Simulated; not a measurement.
BeSe: response to strain

The parent structure is BeSe in the zinc blende structure (space group F-43m, No. 216; a = 5.178 Å). Axes: x, y, z lie along the cube axes.

Strains are applied to the cell and any free atomic positions relax; under biaxial strain the out-of-plane vector relaxes too.

The values are results of PBE, PAW, 420 eV (scalar-relativistic without spin-orbit coupling), not measurements.

| biaxial strain, plane normal [001], relaxed out of plane (%) | out-of-plane strain (%) |
|---|---|
| 0 | 0.00 |
| 0.5 | -0.38 |
| 1 | -0.77 |
| 1.5 | ? |
| 2 | -1.56 |
| 2.5 | -1.96 |
| 3 | -2.36 |

Problem. Fit ε⊥ = −νε + γε² (strains in %) to the rows shown and predict the withheld row.

Solution. Least squares on the printed values gives ν = 0.76 (the biaxial Poisson response) and γ = -0.008 (largest residual 0.00 %); this predicts -1.16 %, and the run gives -1.16 %, in agreement.

Whether these cells are dynamically stable was not tested.
